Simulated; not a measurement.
**MgO under load (space group R-3m): band-edge transport data**

Here is the system:

```xyz
2
Lattice="-0.0679 2.1144 2.1144 2.1144 -0.0679 2.1144 2.1144 2.1144 -0.0679" Properties=species:S:1:pos:R:3 pbc="T T T"
Mg     0.0000     0.0000     0.0000
O      2.0804     2.0804     2.0804
```

These are r2SCAN, rigid bands (plane waves, PAW, scalar-relativistic) values and carry that method's errors. Condition of this run: biaxial stress in (111) of -12 GPa (compression positive) (the target of the relaxation). How the cell was made: cell and atoms relaxed with PBEsol, then loaded as said.

| Item | Value |
|---|---|
| band gap | 4.80 eV |
| electron conductivity mass (300 K, dilute) | 0.35 mₑ |
| hole conductivity mass (300 K, dilute; from the conductivity averaged over directions, lighter along [111] and heavier across it) | 1.24 mₑ |
| effective density of states N_c (300 K) | 5.3e18 cm⁻³ |
| effective density of states N_v (300 K) | 6.0e19 cm⁻³ |
| density-of-states mass, electrons | 0.36 mₑ |
| density-of-states mass, holes | 1.79 mₑ |
| Seebeck coefficient, n-type 1e19 cm⁻³, 300 K | -172 μV/K |
| best n-type power factor at 300 K for τ = 10 fs (best axis; densities from 1e16 to 1e21 cm⁻³ tried, whether or not they can be reached) | 2.4 μW/(cm·K²) at 3e19 cm⁻³ |
| Seebeck coefficient, p-type 1e19 cm⁻³, 300 K | 373 μV/K |
| best p-type power factor at 300 K for τ = 10 fs (along x, y or z, which are equal here; holes conduct better along [111]; densities from 1e16 to 1e21 cm⁻³ tried, whether or not they can be reached) | 8.2 μW/(cm·K²) at 3e20 cm⁻³ |

Rigid bands; masses and Seebeck coefficients take one relaxation time τ for all states and one kind of carrier; polarons and phonon drag are left out. Spin-orbit coupling is left out. Geometry: cell and atoms relaxed with PBEsol.
